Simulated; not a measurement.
MgO2H2 (P-3m1, No. 164) was calculated with PBE-D3(BJ) (PAW).

Run with plane-wave cutoff 520 eV, 12×12×8 k mesh (along the axes of the cell as run), Fermi–Dirac smearing 0.01 eV, scalar-relativistic PAW data made under PBE.

Shape and atoms are relaxed at each volume.

The direct gap at Γ against volume; x = 100 ln(V/7.967 Å³). One gap is withheld.

```csv
V (Å³/atom),x,gap (eV)
7.648,-4.09,?
7.808,-2.02,4.619
7.967,0.00,4.507
8.126,1.98,4.401
8.286,3.93,4.299
```

Question: Fit a straight line to the rows shown, give the volume deformation potential and predict the withheld gap.

Answer: Means of the 4 rows: x̄ = 0.973, ȳ = 4.4565 eV. Σ(x − x̄)(y − ȳ) = -1.0571 and Σ(x − x̄)² = 19.663, so the slope is -0.0538 eV per unit of x, and dE_g/d ln V = -5.4 eV. At x = -4.09: 4.4565 + (-0.0538) × (-4.09 − (0.973)) = 4.729 eV. The run gives 4.735 eV, 0.006 eV above the line, as the curve bends the same way over all rows.

Note: the bulk modulus comes from volumes at which shape and atoms were relaxed.
